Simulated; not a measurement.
**A computed series for ZnO: thickness series**

The parent structure is ZnO in the wurtzite structure (space group P6_3mc, No. 186).

```yaml
crystal:
  lattice:
    - [3.27991, 0.00000, 0.00000]
    - [-1.63996, 2.84049, 0.00000]
    - [0.00000, 0.00000, 5.29408]
  atoms:
    - { symbol: Zn, position: [0.66667, 0.33333, 0.00214] }
    - { symbol: Zn, position: [0.33333, 0.66667, 0.50214] }
    - { symbol: O, position: [0.66667, 0.33333, 0.62306] }
    - { symbol: O, position: [0.33333, 0.66667, 0.12306] }
```

Cartesian axes are those of the cell as printed.

Free-standing slabs (4 atom(s) a layer) normal to the y axis with 15 Å of vacuum; in-plane cell held at bulk.

Level of theory: PBE/PAW, scalar-relativistic without spin-orbit coupling, earlier PAW set.

Notes on the quantities. excess energy per area of both faces: slab less bulk energy over the cell's area: twice a surface energy; layer's space group: with vacuum.

```tsv
case	excess energy per area of both faces	layer's space group	band gap	change of the spacing d12 from its bulk value of 0.947 Å	shortest interatomic distance
base	–	–	0.74 eV	–	199.9 pm
1 layer	–	Pmn2_1 (No. 31)	1.77 eV	–	187.3 pm
2 layers	1.54 J/m²	Pmc2_1 (No. 26)	1.31 eV	-35.3 %	187.2 pm
3 layers	1.67 J/m²	Pmn2_1 (No. 31)	1.04 eV	-26.6 %	186.5 pm
4 layers	1.69 J/m²	Pmc2_1 (No. 26)	0.91 eV	-25.2 %	186.4 pm
```

Slab and bulk use different k-meshes, which limits the precision of the excess energy. Whether these cells are dynamically stable was not tested.
